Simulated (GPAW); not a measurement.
## Habitual settings against a tight run: the (001) slab of AlCo (cut from a parent of space group no. 221; 6 atoms in the cell)

Self-consistent single point.

```
CELL_PARAMETERS angstrom
      2.81940     0.00000     0.00000
      0.00000     2.81940     0.00000
      0.00000     0.00000    21.04850
ATOMIC_POSITIONS crystal
  Al 0.99741 0.98452 0.40112
  Al 0.00803 0.99771 0.53680
  Al 0.96173 0.02289 0.66808
  Co 0.47353 0.50553 0.33036
  Co 0.55874 0.49038 0.46223
  Co 0.50056 0.49897 0.60141
```

Level of theory: PBE, GPAW PAW datasets PBE (gpaw-data 1.0.1) (plane waves; GPAW).

Base settings: mode = pw; ecut = 800 eV; xc = PBE; kpts = 7 7 1; mesh shift (steps) = 0 0 0; occupations.name = fermi-dirac; occupations.width = 0.136 eV; nbands = -12; convergence.density = 1e-05 e/electron; convergence.energy = 1e-05 eV/electron; symmetry.symmorphic = false; symmetry.tolerance = 0.0005.

Tight run (finer mesh or higher cutoff; not a proven limit): ecut: 800 eV → 1120 eV; kpts: 7 7 1 → 10 10 1; convergence.density: 1e-05 e/electron → 3e-07 e/electron; convergence.energy: 1e-05 eV/electron → 3e-11 eV/electron; convergence.eigenstates: default → 3e-15. It gave Fermi level (on the code's own zero) 1.81 eV; pressure averaged over the cell with its vacuum 1.04 GPa; largest force (vector length) 2.193 eV/Å.

Quick runs, as changes from the base:
- A: the base itself
- B: ecut: 800 eV → 640 eV; kpts: 7 7 1 → 6 6 1
- C: ecut: 800 eV → 640 eV; kpts: 7 7 1 → 2 2 1
- D: ecut: 800 eV → 560 eV; kpts: 7 7 1 → 4 4 1
- E: ecut: 800 eV → 400 eV; kpts: 7 7 1 → 8 8 1
- F: ecut: 800 eV → 400 eV; kpts: 7 7 1 → 2 2 1

Energies are extrapolated to zero smearing width, which holds to low order in the width alone.

Dashes: time of F, under 30 s.

The count of work is k-points × plane waves × bands × iterations; it is no time. Core times come from one kind of shared machine and are given to one figure; runs under 30 s give none.

The starting cell comes from a database of computed structures (which also holds hypothetical and non-ambient phases and stackings), without a prior relaxation at this level. The slab is cut from that crystal, and its faces are unrelaxed. Its atoms were displaced at random. Spin polarisation is off. The two faces of this cut differ, and no dipole correction was used. In the base run, forces exceed 1 eV/Å.

```csv
run,energy less tight (meV/atom),largest miss in a force vector (eV/Å),count of work / tight,core time / tight (rough)
A,2.0,0.085,0.14,0.1
B,7.5,0.097,0.085,0.1
C,270.5,0.650,0.021,0.03
D,9.4,0.136,0.038,0.03
E,161.4,0.020,0.070,0.05
F,426.2,0.649,0.0093,–
```

Among the runs at the tight run's level, the energy misses run from 2.0 to 426.2 meV/atom.
